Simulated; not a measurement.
The parent structure is ZrSe₂ in the CdI2 type structure (space group P-3m1, No. 164; a = 3.6598 Å, c = 5.8412 Å; layered, stacked along the Cartesian z axis; relaxed with 0.1 eV smearing). Axes: x lies along a and z along c of the hexagonal cell.

Method: PBEsol-D3(BJ)/PAW, scalar-relativistic without spin-orbit coupling.

For the base:

The shortest interatomic distance comes out as 2.655 Å.

Modification: tensile biaxial strain of 1.00 % in the plane normal to [001], as in epitaxy on a mismatched substrate; the out-of-plane cell vector and the atoms relax.

**Question.** Predict the new in-plane stress.

**Answer.** The mean in-plane stress (compression positive) comes out as -1.3 GPa.

**Question.** What does the calculation give for the out-of-plane strain after the change?

**Answer.** The out-of-plane strain is -0.41 %.

**Question.** What does the calculation give for the shortest interatomic distance after the change?

**Answer.** The shortest interatomic distance increases by 0.0063 Å, from 2.655 Å to 2.662 Å.

Whether these cells are dynamically stable was not tested. All final runs are without spin polarisation.
